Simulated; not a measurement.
Consider TiS₂ in the CdI2 type structure (space group P-3m1, No. 164; a = 3.4100 Å, c = 5.7407 Å; layered, stacked along the Cartesian z axis).

Levels (PAW): r2SCAN+rVV10 (500 eV, scalar-relativistic without spin-orbit coupling); HSE06+SOC (420 eV, spin-orbit coupling included).

The geometry is relaxed with r2SCAN+rVV10.

r2SCAN+rVV10 lowest conduction level above the VBM at special points: L 0.13 eV; M 0.39 eV; A 0.60 eV; Γ 0.61 eV
r2SCAN+rVV10 valence-band top at Γ: 0.00, 0.00, -0.15 eV

Q: Predict the lowest conduction level above the VBM at special points and valence-band top at Γ from HSE06+SOC.

A: The lowest conduction level above the VBM at special points changes from L 0.13 eV; M 0.39 eV; A 0.60 eV; Γ 0.61 eV to L 0.57 eV; M 0.82 eV; A 1.09 eV; Γ 1.10 eV; the valence-band top at Γ (three highest Kramers pairs, from the VBM) changes from 0.00, 0.00, -0.15 eV to 0.00, -0.07, -0.27 eV.

Single points use the geometry relaxed with r2SCAN+rVV10. The hybrid gap comes from the SCF mesh plus the semilocal run's edge points and a few special points and is an upper bound. The spin-orbit shifts are approximate. The levels and masses belong to the bands next to the band gap. Stability against distortions was not tested. The runs without spin-orbit coupling are not spin-polarised.
